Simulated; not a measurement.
Base system: BeS in the zinc blende structure (space group F-43m, No. 216; a = 4.8760 Å).

The change: cell and atoms relaxed at a pressure of 7.5 GPa.

Levels (PAW): PBE (420 eV, spin-orbit coupling left out); PBE+SOC (420 eV, spin-orbit coupling included).

The geometry is relaxed with PBE.

| Quantity | Value |
|---|---|
| PBE valence-band top at Γ | 0.00, 0.00, 0.00 eV |
| PBE lowest conduction level above the VBM at special points | X 2.98 eV; K 4.29 eV; U 4.29 eV; Γ 5.62 eV |
| PBE smallest direct gap | 5.62 eV |
| PBE electron mass | 0.81 mₑ along k, 0.28 mₑ across (at X) |

With PBE+SOC at the same geometry, the valence-band top at Γ (three highest Kramers pairs, from the VBM) changes from 0.00, 0.00, 0.00 eV to 0.00, 0.00, -0.10 eV; the lowest conduction level above the VBM at special points changes from X 2.98 eV; K 4.29 eV; U 4.29 eV; Γ 5.62 eV to X 2.95 eV; K 4.25 eV; U 4.25 eV; Γ 5.58 eV; the smallest direct gap drops by 0.04 eV (5.62 eV → 5.58 eV); the electron mass is still 0.81 mₑ along k, 0.28 mₑ across (at X). The threefold valence maximum splits by Δso ≈ 0.10 eV.

Single points use the geometry relaxed with PBE. Differences between runs with and without spin-orbit coupling are approximate. Load acts through the strain it causes; cell and atoms are relaxed under it. Effective masses come from finite differences of ±0.01 Å⁻¹. Along k means along the line from Γ to the band edge. No phonon test of stability was made. No other phases were tried under pressure.
